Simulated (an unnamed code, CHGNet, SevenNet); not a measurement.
# LiZnPS₄ (I-4, No. 82): properties by level of theory

```csv
level (code),lattice parameter a (Å),c axis length (Å)
CHGNet 0.3.0,(withheld),(withheld)
SevenNet-l3i5,5.811,(withheld)
PBEsol (unnamed code),5.729,8.876
```

### Question
What belongs in the gaps?

### Answer

- CHGNet 0.3.0, lattice parameter a (Å): 5.738
- CHGNet 0.3.0, c axis length (Å): 9.308
- SevenNet-l3i5, c axis length (Å): 9.109

The unnamed code's density-functional and Hartree–Fock values are scalar-relativistic unless marked +SOC, with PAW data made under PBE.

The computed numbers hold no vibrational or temperature effects.

The unnamed code is a program for electronic structure.
